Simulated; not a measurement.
Start from ZrS₂ in the CdI2 type structure (space group P-3m1, No. 164; a = 3.6348 Å, c = 5.7196 Å; layered, stacked along the Cartesian z axis). Axes: x lies along a and z along c of the hexagonal cell.

Structures relaxed with PBE-D3(BJ)/PAW, without spin-orbit coupling.

Base:

Simulated powder pattern, Cu Kα1, λ = 1.54056 Å (kinematic, ideal powder, no thermal factors, no anomalous dispersion; the 10 strongest lines at most, above 2 %, up to 2θ = 90°):

```json
[
 {"2θ (°)": "15.48", "I/Imax (%)": "69", "hkl": "(001)"},
 {"2θ (°)": "28.33", "I/Imax (%)": "20", "hkl": "(100)"},
 {"2θ (°)": "32.44", "I/Imax (%)": "100", "hkl": "(011)"},
 {"2θ (°)": "42.68", "I/Imax (%)": "59", "hkl": "(102)"},
 {"2θ (°)": "50.15", "I/Imax (%)": "29", "hkl": "(110)"},
 {"2θ (°)": "52.81", "I/Imax (%)": "17", "hkl": "(111)"},
 {"2θ (°)": "56.37", "I/Imax (%)": "18", "hkl": "(103)"},
 {"2θ (°)": "61.01", "I/Imax (%)": "15", "hkl": "(201)"},
 {"2θ (°)": "67.92", "I/Imax (%)": "14", "hkl": "(022)"},
 {"2θ (°)": "89.05", "I/Imax (%)": "15", "hkl": "(212)"}
]
```

Perturbation: biaxial strain −0.50 %, plane normal [001], relaxed out of plane (Cartesian); in-plane vectors clamped, the third vector and the atoms free.

After the change:

Simulated powder pattern, Cu Kα1, λ = 1.54056 Å (kinematic, ideal powder, no thermal factors, no anomalous dispersion; the 10 strongest lines at most, above 2 %, up to 2θ = 90°):

```tsv
2θ (°)	d (Å)	I/Imax (%)	hkl
15.45	5.730	69	(001)
28.47	3.132	20	(100)
32.55	2.748	100	(011)
42.74	2.114	60	(102)
50.42	1.808	28	(110)
53.06	1.724	16	(111)
56.37	1.631	18	(103)
61.31	1.511	15	(201)
68.19	1.374	14	(022)
89.50	1.094	15	(212)
```

The indices refer to the base's conventional cell; one index is shown for lines that coincide.

Stability against distortions was not tested.
